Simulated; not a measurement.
## spinel ZnGa2O4: the defect Al_Ga

Method: PBE, PAW (plane waves to 420 eV). A 1×1×1 supercell of 56 sites was used; the energies come from a 2×2×2 Γ-centred sampling of its zone. Site at the start: the Ga site. Charged cells carry a point-charge image correction with potential alignment at far atoms. Dielectric constants: PBE linear response of the host. Finite-size and sampling errors can reach tenths of an eV here.  Spin–orbit coupling is left out. Each state is the lowest found from its start.

| charge | moment (μB) | point group | largest move off a lattice site (Å) | image correction with alignment (eV) |
|---|---|---|---|---|
| +1* | fractional | – | 0.07 | – |
| 0 | not spin-polarised | D3d | 0.07 | 0.00 |
| −1* | quenched | D3d | 0.07 | – |

* At this level the carrier isn't localised at the defect: at charge +1 holes occupy the valence band; at charge −1 electrons occupy the conduction band. Such a state is shallow or no state of the defect, and this cell gives it no level.

Point groups are those of the whole cell at tolerances of 0.03 and 0.1 Å ("near" where only the looser one holds); none is given for unsettled states.

Starting moments that weren't kept: charge −1 began with 1 μB and ended with 0.0.

Flagged in the runs: a doubtful potential alignment, a host whose relaxation on this sampling wasn't shown to rest.

All states together cost roughly 70 core-minutes.
